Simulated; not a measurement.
Start from an 18-atom supercell of ZrO$_{2}$ in the fluorite structure (space group Fm-3m, No. 225; a = 5.116 Å) at its relaxed geometry.

(Cell as relaxed with PBE.)

Levels (PAW): PBE (420 eV, spin-orbit coupling left out); r2SCAN (500 eV, spin-orbit coupling left out).

Each level relaxes its own structure.

The change: one Zr atom is replaced by Ca, atoms relaxed at fixed cell, starting from a slightly rattled geometry.

```csv
quantity,PBE,r2SCAN
total moment of the cell,0.0 μB,0.3 μB
pressure,7.6 GPa,7.9 GPa
gap of the supercell,zero,zero
largest displacement of a host atom from its site in the perfect cell,0.13 Å,0.13 Å
```

PBE's total moment of the cell lies 0.3 μB below r2SCAN's; PBE's pressure lies 0.3 GPa below r2SCAN's; the two agree on the gap of the supercell and largest displacement of a host atom from its site in the perfect cell. Neither level is exact; r2SCAN is the comparison here, not a measurement.

Other magnetic orders, which the real material may have, were not ruled out. In so small a cell the defect repeats every few ångströms: this is an ordered compound, not a dilute defect. A case with no gap was solved on a k-mesh chosen for an insulator, which is coarse for it. Seeded moments were not kept for Ca on a Zr site. This is not the structure that ZrO2 has at room temperature and ambient pressure.
